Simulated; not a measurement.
A structure of Co-slab on hBN (a run towards one local minimum of the spacing) (facing Co atop B, held by symmetry; layers strained to one cell; started ferromagnetic) off equilibrium:

```
CELL_PARAMETERS angstrom
      2.50882     0.00000     0.00000
     -1.25441     2.17270     0.00000
      0.00000     0.00000    27.08500
ATOMIC_POSITIONS crystal
  B  0.33333 0.66667 0.33229
  N  0.66667 0.33333 0.33229
  Co 0.33333 0.66667 0.44674
  Co 0.00000 0.00000 0.52040
  Co 0.33333 0.66667 0.59406
  Co 0.00000 0.00000 0.66771
```
Starting moments (μB, in the order of the record's atoms B N Co Co Co Co): 0.0 0.0 1.7 1.7 1.7 1.7.

All values below come from PBE+D3(BJ) (plane waves to 420 eV, PAW). No spin–orbit coupling. Its k-point mesh 21×21×1, Fermi–Dirac width 0.05 eV. A dipole correction is on.

Question: What forces act on the atoms (eV/Å, in the order given)?

Answer: 
```csv
atom,Fx,Fy,Fz
B1,0.000,0.000,0.127
N2,0.000,0.000,-0.226
Co3,0.000,0.000,0.561
Co4,0.000,0.000,-0.616
Co5,0.000,0.000,0.549
Co6,0.000,0.000,-0.395
```
